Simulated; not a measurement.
Take a 24-atom supercell of TiS₂ in the CdI2 type structure (space group P-3m1, No. 164; a = 3.298 Å, c = 5.340 Å; layered, stacked along the Cartesian z axis) at its relaxed geometry as the base.

Level of theory: PBEsol-D3(BJ) (PAW, spin-orbit coupling left out).

One neutral defect a cell, atoms relaxed at fixed cell.

One change was made to it. Results:

The largest displacement of a host atom from its site in the perfect cell is 0.24 Å; the pressure goes from zero to 2.9 GPa.

Q: Which change produced these results?
A) Ca on a Ti site
B) H interstitial (started 2.27 Å from the nearest host atom), symmetric start
C) Zr on a Ti site

A: A, Ca on a Ti site. For comparison, the largest displacement of a host atom from its site in the perfect cell in the other runs: Zr on a Ti site gives 0.11 Å; H interstitial (started 2.27 Å from the nearest host atom), symmetric start gives 0.04 Å.

In so small a cell the defect repeats every few ångströms: this is an ordered compound, not a dilute defect. Defects with a symmetric start kept the site's symmetry and may sit on a saddle; the others started slightly shaken. All final runs are without spin polarisation.
